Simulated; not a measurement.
Si on the 1x1 (0001) surface of hcp Ru, one in a 2x2 cell, energies for each (25.7 Å²). Energies are against bulk silicon, per atom (not a free Si atom), without zero-point or thermal terms; each row is named by its start.

All values below come from PBE (plane waves to 420 eV, PAW).

Model: 17-atom slab, 6.3 Å thick at the start under the adsorbate (thin: gaps and levels are the slab's own), 6x6x1 mesh, Fermi-Dirac 0.1 eV, dipole correction, 8 atoms held, the rest relaxed; each run with such symmetry as its start has; spin where the adsorbate may keep a moment, no spin-orbit, no U, no dispersion correction.

A negative adsorption energy means that the adsorbate is more stable on the surface than in its reference. Starts that drift may end in the same place. Heights count from the host atoms within 0.3 Å of the top one.

```csv
starting site,E_ads (eV),height (Å),nearest host atom (Å),bonded to,Δ work function (eV),lateral drift (Å),moment (μB)
top Ru,0.32,2.17,Ru 2.21,Ru,-0.07,0.0,0.0
hollow Ru-Ru-Ru,…,1.77,Ru 2.39,3 Ru,-0.07,0.0,–
hollow Ru-Ru-Ru over Ru at depth 2.1 Å,-0.92,1.70,Ru 2.37,3 Ru,-0.15,0.0,–
bridge Ru-Ru (span 2.7 Å),-0.92,1.70,Ru 2.37,3 Ru,-0.15,0.8,–
```

Problem. Some entries are withheld; supply them.

Solution. 
- hollow Ru-Ru-Ru, E_ads (eV): -0.71
